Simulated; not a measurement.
A geometry from early in the relaxation of O2 on the 1x1 (101) surface of anatase TiO2 (cut with top plane O), one in a 2x1 cell, started at the site 'hollow O-O-O over O at depth 4.4 Å'.

Host crystal: anatase TiO2, with a band gap (PBE, scalar-relativistic without spin-orbit coupling).

```
CELL_PARAMETERS angstrom
      7.59752     0.00000     0.00000
      1.89938     5.20899     0.00000
      0.00000     0.00000    28.50000
ATOMIC_POSITIONS crystal
  O  0.14089 0.43645 0.33526
  O  0.64089 0.43645 0.33526
  Ti 0.06428 0.74287 0.36727
  Ti 0.56428 0.74287 0.36727
  O  0.28898 0.84409 0.35911
  O  0.78898 0.84409 0.35911
  O  0.46828 0.12690 0.38395
  O  0.96828 0.12690 0.38395
  Ti 0.19890 0.20438 0.38398
  Ti 0.69890 0.20438 0.38398
  O  0.11103 0.55589 0.41952
  O  0.61103 0.55589 0.41952
  O  0.21927 0.12291 0.45736
  O  0.71927 0.12291 0.45736
  Ti 0.13509 0.45931 0.48931
  Ti 0.63549 0.45872 0.48942
  O  0.36581 0.53734 0.49048
  O  0.86554 0.53759 0.49032
  O  0.04266 0.82929 0.50740
  O  0.54287 0.82894 0.50808
  Ti 0.27289 0.90750 0.50918
  Ti 0.77345 0.90742 0.50924
  O  0.18698 0.24690 0.54185
  O  0.69018 0.24513 0.54187
  O  0.29290 0.81284 0.57777
  O  0.80186 0.80817 0.57802
  Ti 0.21030 0.16708 0.61340
  Ti 0.70758 0.16149 0.61348
  O  0.43818 0.24800 0.61173
  O  0.94118 0.23484 0.61576
  O  0.11850 0.52769 0.63868
  O  0.61972 0.51984 0.63805
  Ti 0.34518 0.62553 0.62968
  Ti 0.84322 0.62126 0.63019
  O  0.28404 0.93305 0.66118
  O  0.74970 0.92815 0.66145
  O  0.01420 0.91700 0.71902
  O  0.13475 0.88530 0.74890
```

Set-up: 38 atoms, 9.4 Å thick at the start under the adsorbate (thin: gaps and levels are the slab's own); mesh 3x4x1; 0.01 eV smearing; dipole correction on; one frame; no symmetry held; spin-polarised from one start with parallel moments (other orders not tried), no spin-orbit, no U.

### Question
Which of the free atoms feel forces over three tenths of the largest with PBE with D3(BJ) dispersion, and what are they? Held atoms (counted from 1): 1, 2, 3, 4, 5, 6, 7, 8, 9, 10, 11, 12, 13, 14.

### Answer


| atom | Fx (eV/Å) | Fy | Fz |
|---|---|---|---|
| O37 | 0.04 | 0.04 | 0.40 |
| O38 | -0.03 | -0.02 | 0.14 |
